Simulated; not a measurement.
Base system: KNbO$_{3}$ (space group P4mm, No. 99).

```yaml
crystal:
  lattice:
    - [3.97534, 0.00000, 0.00000]
    - [0.00000, 3.97534, 0.00000]
    - [0.00000, 0.00000, 4.10753]
  atoms:
    - { symbol: Nb, position: [0.50000, 0.50000, 0.45237] }
    - { symbol: K, position: [0.00000, 0.00000, 0.93526] }
    - { symbol: O, position: [0.50000, 0.50000, 0.90159] }
    - { symbol: O, position: [0.50000, 0.00000, 0.40839] }
    - { symbol: O, position: [0.00000, 0.50000, 0.40839] }
```

Cartesian axes are those of the cell as printed.

Computed with r2SCAN/PAW, no SOC.

Before the change:

- Band gap = 2.00 eV
- Pressure = 0.0 kbar

It is then changed as follows: the cell is stretched by 1.37 % along x with no lateral relaxation, atoms relaxed at fixed cell.

Q: How does this affect the energy relative to the base?

A: The energy increases by 2.8 meV/atom.

Q: Predict the new band gap.

A: The band gap decreases by 0.04 eV to 1.96 eV.

Q: Predict the new pressure.

A: The pressure (mean of the normal stresses, compression positive) goes from zero to -23.5 kbar.

The cells carry an imposed strain or load. Stability against distortions was not tested. This is not the structure that KNbO3 has at room temperature and ambient pressure.
